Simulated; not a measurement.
Time series of an NVE run of InN (zinc blende; a metastable form), cell In32N32, with the crystal as the starting point [in the run: it stayed crystalline; density 6.55 g/cm³, volume +6 % from the start crystal's]. Computed with PBE (plane waves, PAW). Free energies are counted from the first row's. On the run's last frame a denser k-mesh moved the forces by 0.024 eV/Å rms, the static pressure by -0.52 GPa and the free energy by -22 meV/atom, which is about how far such values are converged.

| t (fs) | F − F0 (eV) | E_kin (eV) | P (GPa) |
|---|---|---|---|
| 0.0 | 0.000 | 2.668 | -0.01 |
| 42.0 | -0.541 | 3.208 | -0.28 |
| 84.0 | -0.741 | 3.408 | -0.21 |
| 126.0 | -0.530 | 3.196 | -0.14 |
| 168.0 | -0.977 | 3.642 | -0.35 |
| 210.0 | -0.792 | 3.458 | -0.13 |
| 252.0 | -0.754 | 3.420 | -0.37 |
| 294.0 | -0.404 | 3.071 | -0.22 |
| 336.0 | -0.976 | 3.642 | -0.26 |
| 378.0 | -1.029 | 3.694 | -0.13 |
| 420.0 | -0.448 | 3.114 | -0.20 |
| 462.0 | -0.713 | 3.380 | -0.23 |
| 504.0 | -0.371 | 3.038 | -0.10 |
| 546.0 | -0.517 | 3.182 | -0.17 |
| 588.0 | -0.841 | 3.506 | -0.24 |
| 630.0 | -0.984 | 3.650 | -0.26 |
| 672.0 | -0.533 | 3.198 | -0.31 |
| 714.0 | -0.697 | 3.363 | -0.27 |
| 756.0 | -0.882 | 3.548 | -0.12 |
| 798.0 | -0.359 | 3.025 | -0.27 |
| 840.0 | -0.858 | 3.524 | -0.26 |
| 882.0 | -0.502 | 3.168 | -0.12 |
| 924.0 | -0.500 | 3.166 | -0.11 |
| 966.0 | -0.387 | 3.054 | -0.18 |
| 1008.0 | -0.707 | 3.373 | -0.29 |
| 1050.0 | -0.597 | 3.263 | -0.13 |
| 1092.0 | -0.689 | 3.354 | -0.22 |
| 1134.0 | -0.832 | 3.497 | -0.15 |
| 1176.0 | -0.397 | 3.064 | -0.24 |
| 1218.0 | -0.513 | 3.180 | -0.08 |
| 1260.0 | -0.172 | 2.840 | -0.21 |
| 1302.0 | -0.656 | 3.322 | -0.09 |
| 1344.0 | -0.737 | 3.401 | -0.28 |
| 1386.0 | -0.861 | 3.527 | -0.16 |
| 1428.0 | -0.641 | 3.308 | -0.21 |
| 1470.0 | -0.405 | 3.071 | -0.36 |
| 1512.0 | -0.607 | 3.273 | -0.01 |
| 1554.0 | -0.390 | 3.058 | -0.19 |
| 1596.0 | -0.541 | 3.207 | -0.40 |
| 1638.0 | -0.668 | 3.334 | -0.10 |
| 1680.0 | -0.839 | 3.505 | -0.23 |
| 1722.0 | -0.615 | 3.280 | -0.21 |
| 1764.0 | -0.604 | 3.270 | -0.22 |
| 1806.0 | -0.653 | 3.319 | -0.18 |
| 1848.0 | -0.406 | 3.072 | -0.17 |
| 1890.0 | -0.606 | 3.273 | -0.13 |
| 1932.0 | -0.444 | 3.110 | -0.24 |
| 1974.0 | -0.951 | 3.616 | -0.23 |
| 2016.0 | -0.445 | 3.112 | -0.21 |
| 2058.0 | -0.279 | 2.946 | -0.13 |
| 2100.0 | -0.438 | 3.105 | -0.24 |
| 2142.0 | -0.954 | 3.619 | -0.16 |
| 2184.0 | -0.320 | 2.987 | -0.29 |
| 2226.0 | -0.482 | 3.148 | -0.15 |
| 2268.0 | -0.823 | 3.489 | -0.15 |

Q: Estimate the mean temperature and pressure of the run and judge its energy conservation.

A: With 3N − 3 = 189 degrees of freedom, T = 2⟨E_kin⟩/((3N − 3)k_B) = 403 ± 1 K over all steps; mean pressure -0.20 GPa; F + E_kin drifts by 0.00 meV/atom per ps, negligible against the kinetic energy of 51 meV/atom.
